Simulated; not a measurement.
We consider L1₀ (CuAu-type) FePd, described by LDA (plane waves, PAW).

Run with plane-wave cutoff 520 eV, 20×20×16 k mesh (along the axes of the cell as run), Fermi–Dirac smearing 0.05 eV, spin-polarised with parallel moments, scalar-relativistic PAW data made under PBE.

Shape and atoms are relaxed at each volume.

Pressure at four volumes; x = ln(V/12.749 Å³). One pressure is withheld.

| V (Å³/atom) | x | P (GPa) |
|---|---|---|
| 12.239 | -0.0408 | ? |
| 12.494 | -0.0202 | 4.67 |
| 12.749 | 0.0000 | 0.00 |
| 13.259 | 0.0392 | -7.84 |

Task: Pass a parabola P(x) through the three rows shown, estimate the bulk modulus and its pressure derivative near zero pressure, and predict the withheld pressure.

Result: Slopes between the rows: (0.00 − (4.67))/(0.0000 − (-0.0202)) = -231.19 and (-7.84 − (0.00))/(0.0392 − (0.0000)) = -200.00 GPa. Their difference over the span 0.0594 is c = 31.19/0.0594 = 525.1 GPa, so P(x) = 4.67 + (-231.19)(x − (-0.0202)) + 525.1 (x − (-0.0202))(x − (0.0000)). At the middle row B = −dP/dx = −[-231.19 + 525.1 × 0.0202] = 220.6 GPa, and B′ = dB/dP = 2c/B = 4.8. At x = -0.0408 the parabola gives 9.87 GPa; the run gives 9.89 GPa. The Birch–Murnaghan fit to the energies at all volumes has B0 = 220 GPa and B′ = 4.8.

The program is a quantum-chemistry and plane-wave code.
